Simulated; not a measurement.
A periodic model of liquid or glassy (it is in mid-quench) Si24O36: The frame is taken from the quench, at a set temperature of 2465 K (mean kinetic temperature of the ramp that ends there 2720 K), run with the CHGNet potential and a short-range wall. O atoms were pushed apart under 1.9 Å during the dynamics, to hinder bonds among them. The volume is set by the preparation, not predicted. It is a model cell: composition and starting density were chosen by hand, and all elements were melted together. Formal charges leave 24 electrons over. Levels lie close to the Fermi energy in this frame, and no moments were tried. The stretch lasted under a few ps.

```xyz
60
Lattice="9.5947 0.0000 0.0000 0.0000 9.5947 0.0000 0.0000 0.0000 9.5947" Properties=species:S:1:pos:R:3 pbc="T T T"
Si     4.7303     7.0626     1.9565
Si     6.4885     6.7933     9.3816
Si     5.3267     4.0077     8.6576
Si     8.4248     4.3655     4.8643
Si     2.0873     0.0093     1.3970
Si     6.0539     1.6955     1.6670
Si     1.5369     3.6288     3.6322
Si     3.8244     4.0370     2.1418
Si     9.0559     9.5065     8.2748
Si     0.6671     0.9657     4.2263
Si     8.5431     0.5005     2.5457
Si     1.5762     1.8921     8.5197
Si     4.0738     0.5796     1.9619
Si     8.6363     7.0104     6.2156
Si     2.0296     7.0008     0.3383
Si     8.6702     7.1513     1.4372
Si     6.5126     2.1578     8.8216
Si     2.6811     0.7218     6.1212
Si     4.1911     2.9733     6.9709
Si     8.3719     3.1652     7.8347
Si     5.9638     7.5883     4.7283
Si     0.3894     5.3056     8.5103
Si     4.3654     8.2007     7.9474
Si     5.6064     4.6873     4.5814
O      5.4192     3.4544     5.7972
O      1.4407     1.1497     0.4376
O      2.3338     4.3434     2.6187
O      5.9417     7.5494     8.0722
O      6.3936     5.3894     8.7466
O      7.5602     1.8561     2.0640
O      5.6731     0.1418     1.4857
O      8.3161     6.8829     9.4855
O      3.6761     6.8096     9.0233
O      7.9941     8.3099     6.7843
O      0.1290     6.0698     7.0673
O      1.1266     8.1343     1.0992
O      6.3053     6.6685     1.6287
O      0.0418     3.8366     3.7972
O      1.7314     0.1129     5.0539
O      8.3668     3.5434     6.1994
O      4.7786     2.7934     2.7748
O      7.6333     0.7138     8.6746
O      6.8766     4.1107     4.0580
O      8.6380     4.4163     8.9971
O      1.5745     3.5217     8.7454
O      5.7186     5.9550     5.4450
O      4.7336     7.8600     3.5963
O      8.4260     5.8866     5.1453
O      0.6142     0.5587     2.6353
O      5.4436     1.7267     7.5161
O      2.8870     7.1944     1.8958
O      3.6318     8.8566     6.7077
O      4.5179     5.1516     3.1305
O      4.0630     4.2125     0.3533
O      9.5017     2.0114     8.0785
O      1.0430     5.8909     0.2544
O      1.9364     0.6944     7.6461
O      3.3475     2.1590     6.0174
O      7.9466     8.5707     2.3280
O      1.9658     2.1288     3.9048
```

Level of theory: PBE, scalar-relativistic without spin-orbit coupling (plane waves to 420 eV, PAW). Sampling: the zone centre alone; Fermi-Dirac width 0.1 eV; no spin polarisation. One k-point is coarse where levels lie close to the Fermi energy, as here: forces can move by some tenths of an eV/Å on a denser mesh.

### Question
What static pressure (without the ions' kinetic part) does the frame have on this sampling and cutoff?

### Answer
5.94 GPa

### Question
List the forces that the calculation returns.

### Answer

| atom | Fx | Fy | Fz |
|---|---|---|---|
| Si1 | -3.53 | 1.01 | 3.25 |
| Si2 | 2.12 | 0.23 | 2.14 |
| Si3 | -1.45 | 3.51 | 3.38 |
| Si4 | -2.32 | -3.43 | -3.56 |
| Si5 | -2.08 | -1.59 | -1.28 |
| Si6 | -2.39 | 3.62 | -2.75 |
| Si7 | 0.02 | -2.34 | 5.04 |
| Si8 | 4.75 | -0.87 | -3.73 |
| Si9 | -3.11 | 1.09 | 0.04 |
| Si10 | -1.30 | 2.48 | 0.53 |
| Si11 | -2.59 | -0.04 | 1.49 |
| Si12 | -4.02 | 5.18 | 4.49 |
| Si13 | -0.16 | -0.71 | 0.48 |
| Si14 | 1.10 | 0.66 | 1.55 |
| Si15 | 9.50 | 4.78 | 3.12 |
| Si16 | 0.84 | -0.19 | 4.01 |
| Si17 | 0.51 | -2.09 | -1.79 |
| Si18 | 2.16 | -3.34 | 4.52 |
| Si19 | 7.83 | 2.26 | 1.84 |
| Si20 | -1.47 | -0.01 | 1.37 |
| Si21 | -0.95 | 0.05 | 0.10 |
| Si22 | -1.55 | -4.12 | 0.18 |
| Si23 | 0.21 | -1.05 | 4.13 |
| Si24 | -6.21 | -3.14 | 1.08 |
| O25 | -2.42 | 1.84 | -0.88 |
| O26 | -0.07 | 1.45 | -1.26 |
| O27 | 1.13 | 2.35 | -4.95 |
| O28 | -2.05 | 2.98 | -0.92 |
| O29 | -2.16 | -4.41 | -0.66 |
| O30 | 4.40 | -1.56 | 1.99 |
| O31 | -0.88 | -2.12 | 0.74 |
| O32 | -3.20 | 1.62 | -1.61 |
| O33 | -2.66 | 1.91 | -1.26 |
| O34 | 1.05 | 0.35 | -0.11 |
| O35 | 1.27 | 0.24 | 1.85 |
| O36 | -2.13 | 2.70 | -1.47 |
| O37 | 0.17 | -0.08 | -2.88 |
| O38 | -5.39 | 1.64 | 1.12 |
| O39 | 0.04 | -2.83 | 0.05 |
| O40 | 0.83 | -0.64 | 1.69 |
| O41 | 0.78 | -0.39 | -1.23 |
| O42 | -0.64 | -1.73 | 0.83 |
| O43 | 8.63 | -1.21 | -2.30 |
| O44 | 2.35 | -0.15 | -2.54 |
| O45 | 1.12 | 1.30 | -0.99 |
| O46 | -0.27 | 4.90 | 0.47 |
| O47 | 1.19 | -1.18 | -1.22 |
| O48 | -0.20 | 2.33 | -1.87 |
| O49 | 1.26 | -1.60 | -2.93 |
| O50 | -1.34 | -0.28 | 1.08 |
| O51 | 3.37 | -2.39 | -1.20 |
| O52 | -0.31 | 1.16 | -2.57 |
| O53 | 1.95 | 1.57 | 1.41 |
| O54 | 0.50 | -0.15 | 3.12 |
| O55 | 1.44 | -1.40 | -1.20 |
| O56 | -2.71 | -4.29 | -1.00 |
| O57 | 2.10 | -1.71 | -3.89 |
| O58 | -3.81 | -3.47 | -3.70 |
| O59 | 1.65 | 1.65 | -0.96 |
| O60 | -0.92 | -0.36 | -0.36 |
(forces in eV/Å)
